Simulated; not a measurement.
```xyz
24
Lattice="5.5739 0.0000 0.0000 0.0000 5.2437 0.0000 0.0000 0.0000 9.9784" Properties=species:S:1:pos:R:3 pbc="T T T"
Mg     0.0218    -0.0200    -0.0083
O      0.0037     1.9803     0.0144
Mg     3.6941     2.6019    -0.0083
O      3.7123     4.6022     0.0144
Mg     2.7933    -0.0090     1.6605
O      2.8047     1.9947     1.6615
Mg     0.9227     2.6128     1.6605
O      0.9112     4.6166     1.6615
Mg     0.0086    -0.0106     3.3236
O      0.0196     1.9971     3.3236
Mg     3.7074     2.6113     3.3236
O      3.6964     4.6190     3.3236
Mg     2.7933    -0.0090     4.9867
O      2.8047     1.9947     4.9856
Mg     0.9227     2.6128     4.9867
O      0.9112     4.6166     4.9856
Mg     0.0218    -0.0200     6.6555
O      0.0037     1.9803     6.6328
Mg     3.6941     2.6019     6.6555
O      3.7123     4.6022     6.6328
Zn     2.8103    -0.0328     8.3128
O      2.8082     1.9840     8.3128
Zn     0.9056     2.5890     8.3128
O      0.9077     4.6059     8.3128
```

All values below come from PBE (plane waves to 420 eV, PAW). Spin–orbit coupling is left out; PBE gaps are too small against experiment. Its k-point mesh 4×5×3, Fermi–Dirac width 0.01 eV.

Problem. This cell holds two materials in layers. Name them, and give its gap.

Solution. A (11-20) superlattice of 5 layers of MgO and 1 of ZnO (both in the wurtzite type), in-plane lattice that of GaN; the cell holds Mg10O12Zn2 (MgO held in this type, which need not be the stable form).
| Quantity | Result |
|---|---|
| strain of bulk ZnO held on this lattice, in plane and along the normal | -1.87 and -0.95 %, then +1.58 % |
| PBE gap of the superlattice over the mesh and listed points off it | 2.84 eV |
